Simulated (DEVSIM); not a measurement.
Structure: TiN/SiO2/p-GaAs capacitor, at 500 K.

| layer (left to right) | material | thickness (nm) | Na (cm⁻³) |
|---|---|---|---|
| 1 | SiO2 | 54.0 | - |
| 2 | GaAs | 610 | 1.1e18 |

Metal gate on the left, work function 4.7 eV. Fixed charge at the semiconductor interface 0 cm⁻² (in units of +e); no interface traps.

Constants are typed, rounded textbook-type inputs, not results; the design itself was drawn at random and stands for no fabricated device. Values at 300 K; Nc and Nv go as T^1.5, mobilities as T to minus their exponent, the gap by Varshni's rule with the affinity fixed.

```
parameter         SiO2      GaAs
----------------  ----  --------
gap (eV)             9     1.424
affinity (eV)      0.9      4.07
permittivity       3.9      12.9
Nc (cm⁻³)            -    4.7e17
Nv (cm⁻³)            -      9e18
Varshni α (eV/K)     -  0.000541
Varshni β (K)        -       204
```

Simulated with DEVSIM: 1D Poisson equation in equilibrium, Boltzmann statistics, complete ionisation; no quantum confinement or tunnelling. Metal contacts follow the ideal Schottky-Mott rule: no Fermi-level pinning, no interface dipoles.

**Question.** Tabulate band edges, carrier densities and field at 5.0 V on the gate.

**Answer.** Energies count from the Fermi level of the right contact; mesh points crowd at the junctions.

```tsv
x (μm)	Ec (eV)	Ev (eV)	n (cm⁻³)	p (cm⁻³)	field (V/cm)
0.000	-1.200	-10.200	< 1e2	< 1e2	970000
0.001345	-1.069	-10.069	< 1e2	< 1e2	970000
0.004179	-0.794	-9.793	< 1e2	< 1e2	970000
0.01015	-0.212	-9.213	< 1e2	< 1e2	970000
0.02790	1.513	-7.487	< 1e2	< 1e2	970000
0.04226	2.910	-6.090	< 1e2	< 1e2	970000
0.04907	3.572	-5.428	< 1e2	< 1e2	970000
0.05289	3.944	-5.056	< 1e2	< 1e2	970000
0.05408	0.884	-0.444	1.2e9	6.4e14	290000
0.05554	0.925	-0.403	4.8e8	1.7e15	270000
0.05873	1.004	-0.325	7.8e7	1.0e16	220000
0.06906	1.155	-0.174	2300000	3.4e17	80000
0.08811	1.203	-0.125	750000	1.1e18	3100
0.1295	1.205	-0.124	720000	1.1e18	≈ 0
0.2713	1.205	-0.124	720000	1.1e18	≈ 0
0.4678	1.205	-0.124	720000	1.1e18	≈ 0
0.5713	1.205	-0.124	720000	1.1e18	≈ 0
0.6220	1.205	-0.124	720000	1.1e18	≈ 0
0.6500	1.205	-0.124	720000	1.1e18	≈ 0
0.6582	1.205	-0.124	720000	1.1e18	≈ 0
0.6620	1.205	-0.124	720000	1.1e18	≈ 0
0.6640	1.205	-0.124	720000	1.1e18	≈ 0
```
